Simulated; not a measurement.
A self-consistent single point of SnO (P4/nmm, 4 atoms in the cell) with the unnamed code.

Method of the run: LDA (PW92), PAW files made with PBE (plane waves; the unnamed code).

```yaml
crystal:
  lattice:
    - [3.79126, 0.00000, 0.00000]
    - [0.00000, 3.79126, 0.00000]
    - [0.00000, 0.00000, 4.82887]
  atoms:
    - { symbol: Sn, position: [0.50000, 0.00000, 0.76200] }
    - { symbol: Sn, position: [0.00000, 0.50000, 0.23800] }
    - { symbol: O, position: [0.50000, 0.50000, 0.00000] }
    - { symbol: O, position: [0.00000, 0.00000, 0.00000] }
```

Reference input (self-consistent single point, DFT, PBE, plane waves, PAW files): kpoints.mp_grid.grid = 7 7 6; hamiltonian.xc = pbe; hamiltonian.pseudopotentials = {kind: paw} (an earlier, softer set of the program's PAW files); scf.occupations.method = fermi_dirac; scf.occupations.width = 0.02 eV. This run's input differs from it in these lines:

Unnamed-code input:
```diff
@@ -14,3 +14,3 @@
 hamiltonian:
-  xc: pbe
+  xc: lda
   pseudopotentials:
```

Log, with long lists cut:

```
SCF iter   1: F=—  HF=-12870.614225 eV  |F-HF|=—  |Δ(HF+E_count)|=         —  Δρ=5.15e-2  dr2=2.47e0  ethr=3.10e-3  ⟨swp⟩=6.1  Hψ=4575  notcnv=0
all-band conjugate gradients solve this SCF's bands
preconditioner: auto → Resta (q_TF=auto, 2.489 Å⁻¹)
SCF iter   2: F=—  HF=-12870.051166 eV  |F-HF|=—  |Δ(HF+E_count)|=   5.63e-1  Δρ=2.04e-2  dr2=4.23e-1  ethr=3.10e-3  ⟨swp⟩=3.3  Hψ=2289  notcnv=0
   [... lines left out ...]
SCF iter   5: F=—  HF=-12869.947646 eV  |F-HF|=—  |Δ(HF+E_count)|=   3.16e-4  Δρ=4.16e-4  dr2=1.25e-4  ethr=5.37e-6  ⟨swp⟩=2.0  Hψ=1387  notcnv=0
SCF iter   6: F=—  HF=-12869.947695 eV  |F-HF|=—  |Δ(HF+E_count)|=   4.93e-5  Δρ=8.56e-5  dr2=4.82e-6  ethr=3.14e-7  ⟨swp⟩=2.4  Hψ=1346  notcnv=0
SCF iter   7: F=—  HF=-12869.947696 eV  |F-HF|=—  |Δ(HF+E_count)|=   1.49e-6  Δρ=2.72e-5  dr2=4.93e-7  ethr=1.20e-8  ⟨swp⟩=2.9  Hψ=1746  notcnv=0
SCF iter   8: F=-12869.947696 eV  HF=-12869.947696 eV  |F-HF|=1.71e-8  |Δ(HF+E_count)|=   5.97e-8  Δρ=5.40e-6  dr2=1.85e-8  ethr=2.50e-10  ⟨swp⟩=6.2  Hψ=4380  notcnv=0
SCF 1 converged in 8 iterations: F = -12869.947696 eV  dr2 = 1.85e-8
Free energy (F): -12869.947696 eV
Internal energy: -12869.947694 eV  (E = F + TS)
E sigma→0 (E₀):  -12869.947695 eV
Entropy (-TS):   -0.000003 eV (-0.001 meV/atom)
Fermi energy:    9.903118 eV
--- Forces (eV/Å), atoms counted from 1 ---
  atom   1  Sn     0.00000000     0.00000000     0.14875595
  atom   2  Sn     0.00000000     0.00000000    -0.14875595
  atom   3  O      0.00000000     0.00000000     0.00000000
  atom   4  O      0.00000000     0.00000000    -0.00000000
--- Stress (GPa, compression-positive) ---
       -2.146532       0.000000       0.000000
        0.000000      -2.146532       0.000000
        0.000000       0.000000      -2.167933
  P = ⅓ Tr σ = -2.1537 GPa (-21.537 kbar)
  The stress holds the Pulay correction. Without it, at fixed plane waves, as pw.x and ABINIT print it: P = -2.4518 GPa
```

The run converged in 8 iterations. Against the reference run the pressure goes from 5.09 to -2.15 GPa, the largest force goes from 0.473 to 0.149 eV/Å, with its direction reversed, and the gap on the mesh goes from 0.225 to 0.319 eV. With 7 points along each in-plane axis, the mesh misses the zone's corner M, where SnO's conduction band has its minimum, so both gaps are overestimates of the functionals' true gaps in this cell.

The starting cell has typed, rounded lattice constants, without a prior relaxation at this level. Its lattice was rescaled by a random factor within 2.5 % of one. The unnamed code's pressure includes its estimate of the finite-basis (Pulay) stress.
